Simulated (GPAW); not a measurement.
Band structure of CaSi3Pt (I4mm, 5 atoms in the cell).

```
CELL_PARAMETERS angstrom
     -2.11513     2.11513     4.92165
      2.11513    -2.11513     4.92165
      2.11513     2.11513    -4.92165
ATOMIC_POSITIONS crystal
  Ca 0.00201 0.00201 0.00000
  Si 0.40241 0.40241 0.00000
  Si 0.26136 0.76136 0.50000
  Si 0.76136 0.26136 0.50000
  Pt 0.64427 0.64427 0.00000
```

Level of theory: LDA (Perdew-Wang 92), GPAW PAW datasets LDA (gpaw-data 1.0.1) (plane waves; GPAW).

Settings: mode = pw; ecut = 550 eV; xc = LDA; kpts = 9 9 9; mesh shift (steps) = 0 0 0; occupations.name = fermi-dirac; occupations.width = 0.136 eV; nbands = -11; convergence.forces = 0.001 eV/Å; symmetry.symmorphic = false; symmetry.tolerance = 0.0005; maxiter = 120; bandpath_npoints = 40.

The starting cell comes from a database of computed structures (which also holds hypothetical and non-ambient phases and stackings), without a prior relaxation at this level. Spin-orbit coupling is off. Spin polarisation is off.

Levels in eV from the Fermi level, bands 16 to 23:
| point | 16 | 17 | 18 | 19 | 20 | 21 | 22 | 23 |
|---|---|---|---|---|---|---|---|---|
| Γ | -2.97 | -2.16 | -2.16 | 0.22 | 0.25 | 0.25 | 1.86 | 3.47 |
| X | -3.68 | -3.11 | -2.50 | -2.24 | 1.88 | 3.24 | 3.29 | 3.93 |
| Y | -3.55 | -3.13 | -1.96 | -1.89 | 1.78 | 3.15 | 3.43 | 3.50 |
| S | -2.55 | -2.15 | -1.56 | -0.20 | 0.43 | 1.73 | 2.81 | 2.97 |
| Z | -3.21 | -2.33 | -0.84 | 1.60 | 1.60 | 1.84 | 2.29 | 3.26 |
| S1 | -2.55 | -2.15 | -1.56 | -0.20 | 0.43 | 1.73 | 2.81 | 2.97 |
| N | -3.70 | -2.24 | -1.27 | -0.40 | -0.03 | 1.92 | 2.13 | 2.29 |
| P | -4.06 | -2.57 | -2.57 | -2.56 | 1.28 | 3.49 | 3.49 | 3.72 |
| Y1 | -3.55 | -3.13 | -1.96 | -1.89 | 1.78 | 3.15 | 3.43 | 3.50 |

Bands cross the Fermi level along this path, so the cell is metallic at this level.
